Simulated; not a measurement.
Input of the mobility step, PBE, finite-displacement electron-phonon coupling, linearised Boltzmann equation run with an electronic-structure code, Si (Fd-3m). Condition of this run: measured lattice constant, not relaxed.

Input:
```
crystal:
  lattice:
    - [0.0, 2.715, 2.715]
    - [2.715, 0.0, 2.715]
    - [2.715, 2.715, 0.0]
  atoms:
    - { symbol: Si, position: [0.0, 0.0, 0.0] }
    - { symbol: Si, position: [0.25, 0.25, 0.25] }
kpoints:
  mp_grid: { grid: [8, 8, 8] }
hamiltonian:
  xc: pbe
  pseudopotentials: { kind: paw }
scf:
  occupations: { method: fixed }
phonons:
  supercell: [4, 4, 4]
  carrier_mobility: { temperatures: [150, 200, 250, 300, 350, 400, 500, 600] }
```

An excerpt of its output:

```
--- Carrier mobility (electrons): potentials and phonons of a 4×4×4 supercell ---
  scattering by the run's harmonic phonons alone; scattering by impurities, by other carriers and their screening is left out, and so is spin–orbit coupling
  band edge at 6.8041 eV
  valley at (0.0000 0.4200 0.4200), 6 points alike, 0.00 meV above the edge
  a displaced site's charge and quadrupole, each over the dielectric constant: up to 0.000 e and 0.540 e·Å; the charges' sum missed by 0.098 e
  the run chose the mesh 100×100×100 (1.5 steps from a valley's bottom to the thermal energy of 150 K, as the couplings on a denser one leave too little of the memory); type phonons.carrier_mobility.mesh for another
  mobility, cm²/(V·s), of a tensor a third of its trace; what the velocities' spread within the cells of the mesh adds; mean energy transported, in kT; Lorenz number, in (k/e)²:
           mesh  steps/k_T     T (K)         cm⁻³     solution         MRTA        SERTA  in cells    energy    Lorenz
    100×100×100       1.49    150.00          few     6.7385e3     6.7102e3     6.4481e3    7.57 %     1.808     1.362
    100×100×100       1.72    200.00          few     3.5919e3     3.5806e3     3.4569e3    5.78 %     1.733     1.235
    100×100×100       1.92    250.00          few     2.1583e3     2.1531e3     2.0876e3    4.75 %     1.680     1.216
    100×100×100       2.11    300.00          few     1.4179e3     1.4152e3     1.3769e3    4.08 %     1.647     1.239
    100×100×100       2.28    350.00          few     9.9466e2     9.9314e2     9.6889e2    3.60 %     1.625     1.275
    100×100×100       2.43    400.00          few     7.3269e2     7.3176e2     7.1543e2    3.24 %     1.612     1.315
    100×100×100       2.72    500.00          few     4.4082e2     4.4040e2     4.3200e2    2.73 %     1.599     1.397
    100×100×100       2.98    600.00          few     2.9192e2     2.9169e2     2.8686e2    2.38 %     1.600     1.478
       50×50×50       0.75    150.00          few     7.1278e3     7.0983e3     7.0096e3   29.89 %     1.743     1.367
       50×50×50       0.86    200.00          few     3.6920e3     3.6802e3     3.6324e3   23.09 %     1.700     1.242
       50×50×50       0.96    250.00          few     2.1922e3     2.1869e3     2.1594e3   19.10 %     1.662     1.223
       50×50×50       1.05    300.00          few     1.4325e3     1.4298e3     1.4126e3   16.44 %     1.636     1.246
       50×50×50       1.14    350.00          few     1.0023e3     1.0008e3     9.8940e2   14.53 %     1.619     1.281
       50×50×50       1.22    400.00          few     7.3730e2     7.3635e2     7.2837e2   13.08 %     1.608     1.320
       50×50×50       1.36    500.00          few     4.4305e2     4.4261e2     4.3828e2   11.02 %     1.598     1.400
       50×50×50       1.49    600.00          few     2.9330e2     2.9307e2     2.9049e2    9.61 %     1.600     1.480
  SERTA leaves out what is scattered into a state
  not converged in the mesh: from the mesh of half the divisions the mobility moves by up to 5.78 %; 7.6 % of it stand in the velocities' spread within the cells; MRTA moves by up to 5.78 %
  the changes of the potential over all sites missed a rigid shift's by 0.02 % (the site terms' by 0.84 %)
  the long waves of the potentials, up to 0.501 1/Å, are read off 3 elongated supercells
  the phonons are corrected at the wavevectors of the elongated supercells: the repeat alone misses a frequency there by up to 8.48 %, and what leaves one of them out by up to 5.58 %
```

Scattering by harmonic phonons alone: no impurities, screening or carrier-carrier scattering, bands fixed at 0 K. From a coarser fine mesh the values given move by up to 6 %. The mesh was bound by memory.
